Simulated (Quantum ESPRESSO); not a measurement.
# Quantum ESPRESSO run on YGe₂ (I4_1/amd, 6 atoms in the cell): self-consistent single point

Method of the run: PBEsol, PSlibrary PAW (PBE) pseudopotentials (plane waves; Quantum ESPRESSO).

Input as run:

```fortran
&control
   calculation = 'scf'
   prefix = 'run'
   outdir = './tmp/'
   pseudo_dir = './'
   tprnfor = .true.
   tstress = .true.
/
&system
   ibrav = 0
   nat = 6
   ntyp = 2
   ecutwfc = 45
   ecutrho = 315
   occupations = 'smearing'
   smearing = 'fd'
   degauss = 0.0073499
   input_dft = 'pbesol'
/
&electrons
   conv_thr = 1.0d-9
   mixing_beta = 0.3
/
ATOMIC_SPECIES
Y     88.9058  Y.pbe-spn-kjpaw_psl.1.0.0.UPF
Ge    72.6300  Ge.pbe-n-kjpaw_psl.1.0.0.UPF
ATOMIC_POSITIONS crystal
Y     0.50000000    0.50000000    0.00000000
Y     0.25000000    0.75000000    0.50000000
Ge    0.82799000    0.32799000    0.50000000
Ge    0.07799000    0.07799000    0.00000000
Ge    0.92201000    0.92201000    0.00000000
Ge    0.67201000    0.17201000    0.50000000
K_POINTS automatic
5 5 5  0 0 0
CELL_PARAMETERS angstrom
  -2.02188500     2.02188500     8.42769400
   2.02188500    -2.02188500     8.42769400
   2.02188500     2.02188500    -8.42769400
```

Log, with long lists cut:

```
     file Y.pbe-spn-kjpaw_psl.1.0.0.UPF: wavefunction(s)  4S 4P renormalized

     Message from routine setup:
     using ibrav=0 with symmetry is DISCOURAGED, use correct ibrav instead
     G-vector sticks info
     --------------------
     sticks:   dense  smooth     PW     G-vecs:    dense   smooth      PW
     Sum        4315    2459    745                87861    37945    6309

     bravais-lattice index     =            0
     lattice parameter (alat)  =      16.8177  a.u.
     unit-cell volume          =     929.9899 (a.u.)^3
     number of atoms/cell      =            6
     number of atomic types    =            2
     number of electrons       =        38.00
     number of Kohn-Sham states=           23
     kinetic-energy cutoff     =      45.0000  Ry
     charge density cutoff     =     315.0000  Ry
     scf convergence threshold =      1.0E-09
     mixing beta               =       0.3000
     number of iterations used =            8  plain     mixing
     Exchange-correlation= PBESOL
                           (   1   4  10   8   0   0   0)

     crystal axes: (cart. coord. in units of alat)
               a(1) = (  -0.227189   0.227189   0.946979 )
               a(2) = (   0.227189  -0.227189   0.946979 )
               a(3) = (   0.227189   0.227189  -0.946979 )

     reciprocal axes: (cart. coord. in units 2 pi/alat)
               b(1) = (  0.000000  2.200806  0.527995 )
               b(2) = (  2.200806  0.000000  0.527995 )
               b(3) = (  2.200806  2.200806  0.000000 )

     ./Y.pbe-spn-kjpaw_psl.1.0.0.UPF
     Pseudo is Projector augmented-wave + core cor, Zval = 11.0
     Shape of augmentation charge: PSQ
     Using radial grid of 1223 points,  6 beta functions with:
     Q(r) pseudized with 0 coefficients

     ./Ge.pbe-n-kjpaw_psl.1.0.0.UPF
     Pseudo is Projector augmented-wave + core cor, Zval =  4.0
     Shape of augmentation charge: PSQ
     Using radial grid of 1207 points,  4 beta functions with:
     Q(r) pseudized with 0 coefficients

     atomic species   valence    mass     pseudopotential
     Y                11.00    88.90580     Y ( 1.00)
     Ge                4.00    72.63000     Ge( 1.00)

     16 Sym. Ops., with inversion, found ( 8 have fractional translation)

   Cartesian axes

     site n.     atom                  positions (alat units)
         1        Y      tau(   1) = (   0.0000000   0.0000000   0.9469793  )
         2        Y      tau(   2) = (   0.2271895   0.0000000   0.4734897  )
         3        Ge     tau(   3) = (  -0.0000000   0.2271895   0.6211995  )
         4        Ge     tau(   4) = (   0.0000000   0.0000000   0.1477098  )
         5        Ge     tau(   5) = (   0.0000000   0.0000000   1.7462489  )
         6        Ge     tau(   6) = (   0.0000000   0.2271895   0.3257798  )

     number of k points=    18  Fermi-Dirac smearing, width (Ry)=  0.0073
                       cart. coord. in units 2pi/alat
        k(    1) = (   0.0000000   0.0000000   0.0000000), wk =   0.0160000
        k(    2) = (   0.4401612   0.4401612   0.0000000), wk =   0.0640000
        k(    3) = (   0.8803225   0.8803225   0.0000000), wk =   0.0640000
   [... 15 lines left out ...]

     Dense  grid:    87861 G-vectors     FFT dimensions: (  96,  96,  96)

     Smooth grid:    37945 G-vectors     FFT dimensions: (  72,  72,  72)

     Initial potential from superposition of free atoms

     starting charge      37.9890, renormalised to      38.0000

     Self-consistent Calculation

     iteration #  1     ecut=    45.00 Ry     beta= 0.30
     Davidson diagonalization with overlap
     ethr =  1.00E-02,  avg # of iterations =  2.0

     Threshold (ethr) on eigenvalues was too large:
     Diagonalizing with lowered threshold

     Davidson diagonalization with overlap
     ethr =  2.09E-04,  avg # of iterations =  3.4

     total energy              =   -1201.87926835 Ry
     estimated scf accuracy    <       0.08498148 Ry

     iteration #  2     ecut=    45.00 Ry     beta= 0.30
     Davidson diagonalization with overlap
     ethr =  2.24E-04,  avg # of iterations =  1.8

     total energy              =   -1201.87554917 Ry
     estimated scf accuracy    <       0.02174527 Ry

     iteration #  3     ecut=    45.00 Ry     beta= 0.30
     Davidson diagonalization with overlap
     ethr =  5.72E-05,  avg # of iterations =  4.4

     total energy              =   -1201.87942015 Ry
     estimated scf accuracy    <       0.00456053 Ry

   [... 6 blocks of this kind left out ...]

     iteration # 10     ecut=    45.00 Ry     beta= 0.30
     Davidson diagonalization with overlap
     ethr =  4.31E-10,  avg # of iterations =  3.2

     total energy              =   -1201.88056370 Ry
     estimated scf accuracy    <       0.00000008 Ry

     iteration # 11     ecut=    45.00 Ry     beta= 0.30
     Davidson diagonalization with overlap
     ethr =  2.11E-10,  avg # of iterations =  3.5

     End of self-consistent calculation

          k = 0.0000 0.0000 0.0000 (  4759 PWs)   bands (ev):

   -34.2824 -34.2813 -14.3779 -14.3371 -14.2211 -14.2211 -14.2207 -14.2207
    -2.8448  -1.2849  -0.0757   4.8266   5.1846   6.7045   6.7045   7.4794
     7.4794   8.0631   8.3159   9.0687  10.3287  10.4635  10.4637

          k = 0.4402 0.4402 0.0000 (  4731 PWs)   bands (ev):

   -34.2790 -34.2780 -14.3632 -14.3325 -14.2599 -14.2575 -14.2525 -14.2524
    -2.2761  -0.8970   0.2351   3.6436   4.8468   5.3248   6.0106   6.5305
     6.6541   8.1501   8.7080   9.2468   9.2706  10.3469  11.0521

   [... 16 blocks of this kind left out ...]

     the Fermi energy is     8.7751 ev

!    total energy              =   -1201.88056372 Ry
     estimated scf accuracy    <          5.4E-10 Ry
     smearing contrib. (-TS)   =      -0.00535514 Ry
     internal energy E=F+TS    =   -1201.87520858 Ry

     The total energy is F=E-TS. E is the sum of the following terms:
     one-electron contribution =     -30.06895014 Ry
     hartree contribution      =      30.88243774 Ry
     xc contribution           =     -61.68027226 Ry
     ewald contribution        =    -147.48984597 Ry
     one-center paw contrib.   =    -993.51857795 Ry

     convergence has been achieved in  11 iterations

     Forces acting on atoms (cartesian axes, Ry/au):

     atom    1 type  1   force =     0.00000000    0.00000000    0.00000000
     atom    2 type  1   force =     0.00000000    0.00000000    0.00000000
     atom    3 type  2   force =     0.00000000   -0.00000000   -0.00244798
     atom    4 type  2   force =     0.00000000    0.00000000   -0.00244798
     atom    5 type  2   force =     0.00000000    0.00000000    0.00244798
     atom    6 type  2   force =     0.00000000    0.00000000    0.00244798

     Total force =     0.004896     Total SCF correction =     0.000012

          total   stress  (Ry/bohr**3)                   (kbar)     P=      -52.74
  -0.00037702  -0.00000000   0.00000000          -55.46       -0.00        0.00
   0.00000000  -0.00037702   0.00000000            0.00      -55.46        0.00
   0.00000000   0.00000000  -0.00032158            0.00        0.00      -47.31

   JOB DONE.
```

The run converged in 11 iterations.

The starting cell comes from a database of computed structures (which also holds hypothetical and non-ambient phases and stackings), without a prior relaxation at this level. Its lattice was rescaled by a random factor within 2.5 % of one. With a pressure of about -5 GPa the cell is away from its equilibrium volume at this level.

Cost on one core of a shared machine: roughly 5 min.
